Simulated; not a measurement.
Spin orders

Each row is the first order less the second, per atom. Values in meV/atom.

Computed with an electronic-structure code (plane waves, PAW), its PAW set soft_1, cutoff 420 eV, 500 eV for r2SCAN. The structures are at rest with PBE; other levels are single points on them. Neutral cells; Fermi-Dirac smearing of at most 0.10 eV in the solids, energies taken to zero width. Each spin order has its own lattice, relaxed with PBE, so at other levels the two orders can be strained unequally, which adds to the spread. A dispersion term (D3(BJ), or D4 for r2SCAN) was computed beside these levels and is taken off wherever the name lacks it. Space groups of crystals are read within 0.01 Å. Static lattices, no vibrational contributions. No search over spin orders was made beyond those shown. Co (hcp): parallel moments less no moments: The state moves with the level: the order with parallel moments has a net moment of 3.5 μB per cell of two atoms with r2SCAN and 3.2 μB with PBE.

| system | PBE | r2SCAN | PBEsol | RPBE |
|---|---|---|---|---|
| Cr (bcc): no moments less antiparallel moments | 12 | 218 | -7 | 28 |
| Co (hcp): parallel moments less no moments | -217 | -513 | -173 | -255 |
| Ni (fcc): no moments less parallel moments | 53 | 122 | 47 | 58 |
| AlFe (CsCl type): parallel moments less no moments | -17 | -41 | -14 | -21 |

What the rows show:
- The sign depends on which order is named first: a positive value favours moments in the rows for Cr and Ni, a negative one in those for Co and AlFe.
- r2SCAN favours moments more strongly than PBE in all four rows, for Co by 513 against 217 meV/atom.
- PBEsol favours moments less than PBE in all four rows. Its change of sign for Cr is small and can come from the unequal strain of the two PBE lattices, so it doesn't show that PBEsol makes Cr non-magnetic.
- RPBE favours moments somewhat more than PBE in all four rows.

The four rows are a draw from the systems computed at all these levels, not a survey.

The program is a first-principles code.
